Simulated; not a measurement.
Band offsets of GaAs less GaP at a (001) junction, both in the zinc blende type on the lattice of GaAs, plain interfaces, from a (GaP)12/(GaAs)6 superlattice relaxed at PBE. Every level ran on that geometry; hybrids on coarser meshes.

Levels used, each named beside its values: PBE (plane waves to 420 eV, PAW); HSE06 (plane waves to 420 eV, PAW); HSE06 with spin-orbit coupling (plane waves to 420 eV, PAW). Geometries and values that name no level are of the first. Values not marked SOC have no spin–orbit coupling; PBE gaps are too small against experiment. Its k-point mesh 8×8×1, Fermi–Dirac width 0.01 eV. HSE06 ran on meshes of its own (bulk cells 5×5×4, but 4×4×3 with spin–orbit coupling; superlattice 4×4×1), so the step from HSE06 to HSE06+SOC also holds a change of mesh, which matters most for the conduction offset; its edges and gaps are taken over the mesh and over extra points off it, mostly where PBE has its edges.

```json
[
 {"level": "PBE", "valence offset (eV)": "+0.10", "conduction offset (eV)": "-0.64", "alignment": "–"},
 {"level": "HSE06 edges, PBE line-up", "valence offset (eV)": "?", "conduction offset (eV)": "?", "alignment": "–"},
 {"level": "HSE06", "valence offset (eV)": "?", "conduction offset (eV)": "?", "alignment": "–"},
 {"level": "HSE06+SOC", "valence offset (eV)": "?", "conduction offset (eV)": "?", "alignment": "–"}
]
```

Task: Some entries are withheld; supply them.

Result: 
- HSE06 edges, PBE line-up, valence offset (eV): +0.12
- HSE06 edges, PBE line-up, conduction offset (eV): -0.56
- HSE06, valence offset (eV): +0.16
- HSE06, conduction offset (eV): -0.51
- HSE06+SOC, valence offset (eV): +0.27
- HSE06+SOC, conduction offset (eV): -0.60

Against the last row, PBE's valence offset differs by -0.17 eV and its conduction offset by -0.04 eV (PBE less that row). The conduction figure is too small to read as a difference between the levels, given that row's coarse mesh.
